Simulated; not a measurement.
## Contacts of TiN-rs

Plane-wave PAW runs of the program at PBE, 420 eV, without spin–orbit coupling and spin-polarised for magnetic metals alone: periodic stacks cut from bulk faces, the metal strained to the host (listed as the mean of two in-plane strains, which on diamond are -0.9 and +3.0%), one local minimum each, barriers from the potential line-up. PBE gaps are too small, so electron and hole barriers sum to less than measured.

| metal face | host face | atoms; faces of host | metal; metal's strain (%) |
|---|---|---|
| (1) TiN-rs (001) | C-dia (111) | 106; C/C | NTi/NTi; +1.1 |
| (2) TiN-rs (001) | InP-zb (001) | 35; P/P | NTi/NTi; -0.8 |
| (3) TiN-rs (001) | SiC-3C (001) | 23; Si/Si | NTi/NTi; +3.1 |
| (4) TiN-rs (110) | MgO-rs (110) | 32; MgO/MgO | NTi/NTi; +0.2 |
| (5) TiN-rs (110) | SiC-3C (110) | 32; CSi/CSi | NTi/NTi; +3.1 |

### Question
Estimate the barriers.

### Answer
```csv
metal face,host face,atoms; faces of host | metal; metal's strain (%),hole barrier (eV),electron barrier (eV)
(1) TiN-rs (001),C-dia (111),106; C/C | NTi/NTi; +1.1,0.74,3.39
(2) TiN-rs (001),InP-zb (001),35; P/P | NTi/NTi; -0.8,0.11,0.34
(3) TiN-rs (001),SiC-3C (001),23; Si/Si | NTi/NTi; +3.1,1.06,0.31
(4) TiN-rs (110),MgO-rs (110),32; MgO/MgO | NTi/NTi; +0.2,3.45,1.02
(5) TiN-rs (110),SiC-3C (110),32; CSi/CSi | NTi/NTi; +3.1,1.17,0.20
```
